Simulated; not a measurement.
Output of an unnamed-code run (abridged):

```
WARN the atoms were moved onto the symmetric positions of the space group found under crystal.symmetry.tolerance 1.0e-5 (fractional …
WARN dft: RAYON_NUM_THREADS=1 ignored (pool sized by the plan → 1); use --threads N
Pseudopotentials: kind: paw
Pseudopotential: Fe, paw, valence charge 16
Pseudopotential: Y, paw, valence charge 11
Crystal: 12 atoms, lattice volume = 492.097 Å³
Basis set: ecut = 420 eV, 9591 PW (Γ), exchange–correlation on 72×72×288 points (8 copies of the dense FFT grid, shifted against one another)
Bands: 123, of which v1, the nominal top of the filled ones, is band 86 counted from 1 (85 counted from 0)
Symmetry: 6 space group operations
Space group: P3m1 (ITA 156), of the structure as read, at distance tolerance 7.9e-5 Å
Magnetic group: BNS 156.49 (UNI 1279), of the structure as read, at distance tolerance 7.9e-5 Å
k-points: 4 of 16 (time reversal used)
PAW frozen core: Fe, regenerated for the run's functional, and the local potential with it
PAW frozen core: Y, regenerated for the run's functional, and the local potential with it
Initial density: superposition of atomic densities (neutral atoms: chi_scale 0, normalization atom)
Starting moments: Σ|m| = 32 μB on 8 of 12 sites
Initial wavefunctions: pseudopotential atomic-orbital guess
Eigensolver: davidson
Functional: x = pbesol(κ = 0.804, μ = 0.12345679012345678), c = pbesol(β = 0.046)
SCF iter   1: F=—  HF=-50771.364580 eV  |F-HF|=—  |Δ(HF+E_count)|=         —  Δρ=7.50e-2 (↑7.50e-2 ↓5.53e-2)  dr2=6.57e1  dr2_m=1.77e1  M=19.277 μB ∫|m|=22.294 μB  β_m=0.30  ethr=3.10e-3  ⟨swp⟩=7.8  Hψ=4454  notcnv=0  defer=23
Mixer restart at iter 1: flushing history
all-band conjugate gradients solve this SCF's bands
preconditioner: auto → LDOS
spin=Collinear: LDOS preconditioning applied to the charge; magnetization (m = ρ↑ − ρ↓) channel mixes plain (no charge-response kernel on spin).
SCF iter   2: F=—  HF=-50764.402616 eV  |F-HF|=—  |Δ(HF+E_count)|=    6.96e0  Δρ=4.24e-2 (↑4.02e-2 ↓4.24e-2)  dr2=1.46e1  dr2_m=7.32e0  M=18.947 μB ∫|m|=22.746 μB  β_m=0.47  ethr=3.10e-3  ⟨swp⟩=2.6  Hψ=1604  notcnv=0  defer=132
   [... lines left out ...]
SCF iter  11: F=—  HF=-50765.331124 eV  |F-HF|=—  |Δ(HF+E_count)|=   9.03e-6  Δρ=1.83e-5 (↑1.83e-5 ↓1.17e-5)  dr2=2.31e-6  dr2_m=5.85e-7  M=16.542 μB ∫|m|=22.755 μB  β_m=0.68  ethr=3.75e-8  ⟨swp⟩=2.0  Hψ=1289  notcnv=0  defer=136
SCF iter  12: F=—  HF=-50765.331124 eV  |F-HF|=—  |Δ(HF+E_count)|=   3.45e-7  Δρ=1.10e-5 (↑1.10e-5 ↓5.95e-6)  dr2=5.82e-7  dr2_m=1.63e-7  M=16.541 μB ∫|m|=22.756 μB  β_m=0.69  ethr=1.34e-9  ⟨swp⟩=3.6  Hψ=1921  notcnv=0  defer=136
SCF iter  13: F=—  HF=-50765.331125 eV  |F-HF|=—  |Δ(HF+E_count)|=   1.49e-7  Δρ=3.61e-6 (↑3.61e-6 ↓3.13e-6)  dr2=9.41e-8  dr2_m=4.14e-8  M=16.541 μB ∫|m|=22.756 μB  β_m=0.78  ethr=3.39e-10  ⟨swp⟩=2.0  Hψ=1392  notcnv=0  defer=136
SCF iter  14: F=-50765.331124 eV  HF=-50765.331125 eV  |F-HF|=5.73e-8  |Δ(HF+E_count)|=   3.07e-8  Δρ=2.90e-6 (↑9.77e-7 ↓2.90e-6)  dr2=6.70e-8  dr2_m=1.14e-8  M=16.541 μB ∫|m|=22.757 μB  ethr=5.47e-11  ⟨swp⟩=14.2  Hψ=5344  notcnv=0
SCF 1 converged in 14 iterations: F = -50765.331124 eV  dr2 = 6.70e-8
this state was not tested for a lower state beside it, because too few of the mixer's solves of this state at the end of the SCF gave a reading for the test …
SCF converged after 14 iterations
Magnetization: 16.5407 μB (94.2704 up, 77.7296 down)
Absolute magnetization: 22.7569 μB (∫|ρ↑−ρ↓|, with the PAW one-centre terms)
Spin contamination: 1.8104 ħ² per cell (⟨S²⟩ above its minimum at these occupations)
Per-site moments (μB) at R_I (Å): [(2.349466345835642, 1.0749977065048164), (2.12404432707024, 1.0749977065048164), (2.1240443270702416, 1.0749977065048164), (2.1240443270702345, 1.0749977065048164), (2.2226681102716848, 1.0750258842347828), [...]
Free energy (F): -50765.331124 eV
Harris-Foulkes:  -50765.331125 eV  (|F-HF|=5.73e-8)
Internal energy: -50765.273330 eV  (E = F + TS)
E sigma→0 (E₀):  -50765.302227 eV
Entropy (-TS):   -0.057795 eV (-4.816 meV/atom)
Fermi energy:    3.750773 eV
--- Per-component energies (eV) ---
  E_band       = -4269.403979
  E_kinetic    = 4010.625995
  E_local      = -166414.563342  (includes V_loc(G=0)·N_el)
  E_nonlocal   = 1989.491395
  E_hartree    = 80379.422034
  E_xc         = -1610.384585
  E_vxc        = -1986.165403  (∫ρ·V_xc dr)
  E_paw        = -21789.621133  (= ΣΔE_a)
  E_vpaw       = -2627.671587  (= ΣTr[D̂ρ^β])
  E_aug_tail   = 0.006713  (compensation charges beyond the density's cutoff)
  E_ewald      = 52667.720890
  E_core_change = 2.028704  (= ΣΔE_core)
  E_smearing   = -0.057795  (= −TS)
  E_closure    = 0.000000  (closes the sum)
  Σ components = -50765.331124   (vs F -50765.331124, Δ=0.00e0)
--- Forces (eV/Å), atoms counted from 1 ---
  atom   1  Fe     0.00000000    -0.00000000     1.73442306
  atom   2  Fe     0.06582708     0.03800528    -0.28734612
  atom   3  Fe    -0.00000000    -0.07601056    -0.28734612
  atom   4  Fe    -0.06582707     0.03800528    -0.28734612
  atom   5  Fe     0.00000000     0.00000000     0.25616549
  atom   6  Fe    -0.11995690    -0.06925714    -0.80734112
   [... lines left out ...]
  max |Σ_I F_I| component: 1.55e-4 eV/Å
--- Stress (GPa, compression-positive) ---
       -4.308465      -0.000000      -0.000000
       -0.000000      -4.308465       0.000000
       -0.000000       0.000000      -3.758095
  P = ⅓ Tr σ = -4.1250 GPa (-41.250 kbar)
  The stress holds the Pulay correction. Without it, at fixed plane waves, as pw.x and ABINIT print it: P = -4.1415 GPa
--- Band table (eV; the first three rows and the last of 8) ---
  k-point 0 ↑: bands = ["-84.2400", "-84.2158", "-84.2158", "-83.9435", "-83.8259", "-83.7785", "-83.7557", "-83.7557", "-50.5548", "-50.5306", "-50.5306", "-50.4911", "-50.4911", "-50.4094", "-50.3504", "-50.2509", "-50.1607", "-50.1607", [...]
  k-point 1 ↑: bands = ["-84.2369", "-84.2189", "-84.2158", "-83.9435", "-83.8258", "-83.7757", "-83.7587", "-83.7557", "-50.5518", "-50.5336", "-50.5306", "-50.4891", "-50.4790", "-50.4191", "-50.3271", "-50.2497", "-50.1869", "-50.1633", [...]
  k-point 2 ↑: bands = ["-84.2319", "-84.2239", "-84.2158", "-83.9435", "-83.8257", "-83.7710", "-83.7634", "-83.7557", "-50.5469", "-50.5385", "-50.5306", "-50.4874", "-50.4584", "-50.4372", "-50.2863", "-50.2485", "-50.2304", "-50.1658", [...]
  k-point 3 ↓: bands = ["-81.3380", "-81.3234", "-81.3155", "-81.3078", "-81.2563", "-81.2012", "-81.1926", "-81.1841", "-47.6398", "-47.6097", "-47.5980", "-47.5879", "-47.5820", "-47.5622", "-47.5477", "-47.5464", "-47.5374", "-47.5224", [...]
```

The structure:

```
CELL_PARAMETERS angstrom
      5.21225     0.00000     0.00000
      2.60612     4.51394     0.00000
      0.00000     0.00000    20.91561
ATOMIC_POSITIONS crystal
  Fe 0.72253 0.72253 0.36011
  Fe 0.88920 0.88920 0.46185
  Fe 0.88920 0.38920 0.46185
  Fe 0.38920 0.88920 0.46185
  Fe 0.05586 0.05586 0.56358
  Fe 0.22253 0.22253 0.66532
  Fe 0.22253 0.72253 0.66532
  Fe 0.72253 0.22253 0.66532
  Y  0.05586 0.05586 0.33468
  Y  0.38920 0.38920 0.38555
  Y  0.38920 0.38920 0.53815
  Y  0.72253 0.72253 0.58902
```
Moments meant for the start (each program seeds them in its own way; μB, in the order of the atoms Fe Fe Fe Fe Fe Fe Fe Fe Y Y Y Y): 4.0 4.0 4.0 4.0 4.0 4.0 4.0 4.0 0.0 0.0 0.0 0.0.

Reconstruct the input of this run.

Other spellings and defaults could give the same log, and not every line can be read from it. The input that was run (DFT, PBEsol, plane waves, default PAW files made with PBE):

Unnamed-code input:
```yaml
crystal:
  lattice:
    - [5.21224500, 0.00000000, 0.00000000]
    - [2.60612300, 4.51393700, 0.00000000]
    - [0.00000000, 0.00000000, 20.91560700]
  atoms:
    - { symbol: Fe, position: [0.72253100, 0.72253100, 0.36011400], spin: 4.0 }
    - { symbol: Fe, position: [0.88919800, 0.88919800, 0.46184700], spin: 4.0 }
    - { symbol: Fe, position: [0.88919800, 0.38919800, 0.46184700], spin: 4.0 }
    - { symbol: Fe, position: [0.38919800, 0.88919800, 0.46184700], spin: 4.0 }
    - { symbol: Fe, position: [0.05586400, 0.05586400, 0.56358400], spin: 4.0 }
    - { symbol: Fe, position: [0.22253100, 0.22253100, 0.66532200], spin: 4.0 }
    - { symbol: Fe, position: [0.22253100, 0.72253100, 0.66532200], spin: 4.0 }
    - { symbol: Fe, position: [0.72253100, 0.22253100, 0.66532200], spin: 4.0 }
    - { symbol: Y, position: [0.05586400, 0.05586400, 0.33467800] }
    - { symbol: Y, position: [0.38919800, 0.38919800, 0.38554500] }
    - { symbol: Y, position: [0.38919800, 0.38919800, 0.53815300] }
    - { symbol: Y, position: [0.72253100, 0.72253100, 0.58901900] }
basis:
  ecutwfc: 420.0
kpoints:
  mp_grid:
    grid: [4, 4, 1]
hamiltonian:
  xc: pbesol
  pseudopotentials:
    kind: paw
magnetization:
  spin_polarized: true
scf:
  occupations:
    method: gaussian
    width: 0.1
output:
  forces: true
  eigenvalues: true
  stress: true
```

The starting cell comes from a database of computed structures (which also holds hypothetical and non-ambient phases and stackings), without a prior relaxation at this level. The slab is cut from that crystal, and its faces are unrelaxed. Its lattice was rescaled by up to half a per cent. The magnetic order is the one reached from the typed start; others were not searched systematically. The two faces of this cut differ, and no dipole correction was used. Forces in this geometry exceed 1 eV/Å.

The unnamed code is an electronic-structure program.
